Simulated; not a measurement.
A self-consistent single point of Ti₃SiC₂ (P6_3/mmc, 12 atoms in the cell) with the unnamed code.

Method: revPBE, PAW files made with PBE (plane waves; the unnamed code).

```
CELL_PARAMETERS angstrom
      3.13275     0.00000     0.00000
     -1.56638     2.71304     0.00000
      0.00000     0.00000    18.05735
ATOMIC_POSITIONS crystal
  Ti 0.66667 0.33333 0.36492
  Ti 0.33333 0.66667 0.63508
  Ti 0.33333 0.66667 0.86492
  Ti 0.66667 0.33333 0.13508
  Ti 0.00000 0.00000 0.50000
  Ti 0.00000 0.00000 0.00000
  Si 0.00000 0.00000 0.75000
  Si 0.00000 0.00000 0.25000
  C  0.33333 0.66667 0.42751
  C  0.66667 0.33333 0.57249
  C  0.66667 0.33333 0.92751
  C  0.33333 0.66667 0.07249
```

Reference input (self-consistent single point, DFT, LDA (PW92), plane waves, PAW files made with PBE): kpoints.mp_grid.grid = 13 13 2; hamiltonian.xc = lda; hamiltonian.pseudopotentials = {kind: paw} (the program's default PAW files); scf.occupations.method = methfessel_paxton; scf.occupations.width = 0.05 eV. This run's input differs from it in these lines:

Unnamed-code input:
```diff
@@ -23,3 +23,3 @@
 hamiltonian:
-  xc: lda
+  xc: revpbe
   pseudopotentials:
```

The program printed (abridged):

```
SCF iter   1: F=—  HF=-17314.424429 eV  |F-HF|=—  |Δ(HF+E_count)|=         —  Δρ=9.92e-2  dr2=2.22e1  ethr=3.10e-3  ⟨swp⟩=5.7  Hψ=8618  notcnv=0
all-band conjugate gradients solve this SCF's bands
preconditioner: auto → Kerker (q_TF=auto, 2.523 Å⁻¹)
SCF iter   2: F=—  HF=-17310.333763 eV  |F-HF|=—  |Δ(HF+E_count)|=    4.09e0  S|Δr|=    0.00e0  Δρ=3.14e-2  dr2=2.50e0  ethr=3.10e-3  ⟨swp⟩=3.0  Hψ=4536  notcnv=0  defer=247
   [... lines left out ...]
SCF iter   7: F=—  HF=-17309.872857 eV  |F-HF|=—  |Δ(HF+E_count)|=   1.77e-5  S|Δr|=    0.00e0  Δρ=5.60e-5  dr2=1.11e-5  ethr=3.18e-7  ⟨swp⟩=2.0  Hψ=2592  notcnv=0  defer=253
SCF iter   8: F=—  HF=-17309.872673 eV  |F-HF|=—  |Δ(HF+E_count)|=   1.84e-4  S|Δr|=    0.00e0  Δρ=1.83e-5  dr2=7.19e-7  ethr=1.16e-8  ⟨swp⟩=2.0  Hψ=3278  notcnv=0  defer=253
SCF iter   9: F=-17309.872673 eV  HF=-17309.872673 eV  |F-HF|=3.46e-8  |Δ(HF+E_count)|=   7.86e-8  S|Δr|=    0.00e0  Δρ=5.14e-6  dr2=5.13e-8  ethr=1.04e-10  ⟨swp⟩=13.2  Hψ=11764  notcnv=0
SCF 1 converged in 9 iterations: F = -17309.872673 eV  dr2 = 5.13e-8
Stability not checked (fill_not_monotonic)
Free energy (F): -17309.872673 eV
Internal energy: -17309.870324 eV  (E = F + TS)
E sigma→0 (E₀):  -17309.872085 eV
Entropy (-TS):   -0.002349 eV (-0.196 meV/atom)
Fermi energy:    12.742737 eV
--- Forces (eV/Å), atoms counted from 1 ---
  atom   1  Ti     0.00000000     0.00000000     0.39496191
  atom   2  Ti     0.00000000    -0.00000000    -0.39496191
  atom   3  Ti     0.00000000    -0.00000000     0.39496191
  atom   4  Ti     0.00000000     0.00000000    -0.39496191
   [... lines left out ...]
  atom  12  C      0.00000000    -0.00000000     0.08313996
--- Stress (GPa, compression-positive) ---
       -7.585874       0.000000       0.000000
       -0.000000      -7.585874       0.000000
        0.000000       0.000000      -8.249244
  P = ⅓ Tr σ = -7.8070 GPa (-78.070 kbar)
  The stress holds the Pulay correction. Without it, at fixed plane waves, as pw.x and ABINIT print it: P = -7.9456 GPa
```

The run converged in 9 iterations. Against the reference run the pressure goes from -19.49 to -7.81 GPa and the largest force goes from 0.786 to 0.395 eV/Å.

The starting cell comes from a database of computed structures (which also holds hypothetical and non-ambient phases and stackings), without a prior relaxation at this level. Its lattice was rescaled by a random factor within 2.5 % of one. Spin polarisation is off. With a pressure of about -8 GPa the cell is away from its equilibrium volume at this level. The unnamed code's pressure includes its estimate of the finite-basis (Pulay) stress.
